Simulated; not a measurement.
# NH3 on wurtzite AlN(10-10)

Substrate model: wurtzite AlN(10-10), 3x2 cell, 3 double layers, lowest double layer fixed; cell 9.3 x 10.0 Å; about 6 Å thick over the host's atoms, 24 atoms held. These are PBE-D3(BJ) (plane waves to 420 eV, PAW) values and carry that method's errors. k mesh 1 x 1 x 1. The slab states were run without spin polarisation. Slab thickness, cell and mesh are as stated and are not converged limits. Each barrier is the saddle point's height over the relaxed start (climbing-image NEB, finished by a saddle search where needed); no vibrational corrections are included. The saddle order is not shown. The ends were relaxed from one prepared geometry each.

```tsv
step	adsorption (eV)	barrier (eV)	reaction energy (eV)	product desorption (eV)	outcome
NH3 dissociates at its N-H bond, N on Al and H on N (to an N site 1.8 Å from that Al)	-1.85	-	-0.46	-	the path is no single step: it dips on the way, to +0.10 eV against the start (images of the band, not relaxed states; only the highest image climbs, so other tops are lower bounds), and its highest point lies 0.72 eV over the start, 0.72 eV over the lowest state before it and 1.18 eV over the lowest state after it; reaction energy between the relaxed ends -0.46 eV (the top comes from a saddle search, the energies along the path from an unfinished band)
NH3 dissociates at its N-H bond, N on Al and H on N (to an N site 3.2 Å from that Al)	-	0.13	-0.09	-	single barrier
```

Negative energies mean that energy is released. Adsorption energies are against the free molecule and the surface state that the step starts from.

Further steps, from the relaxed end of the first row (the N that loses H also binds a second Al; both paths dip below their start before the top, so the climb from the dip is higher than the height over the start):
- the adsorbed fragment of NH3 loses a further H to the nearest free site: highest point 1.24 eV over the start, reaction energy +0.63 eV (formed: Al(13)-N(a0), N(24)-H(a2); broken: N(a0)-H(a2)).
- the adsorbed fragment of NH3 loses a further H to the second nearest free site: highest point 1.18 eV over the start, reaction energy +0.31 eV (formed: N(12)-H(a3), Al(13)-N(a0); broken: N(a0)-H(a3)).
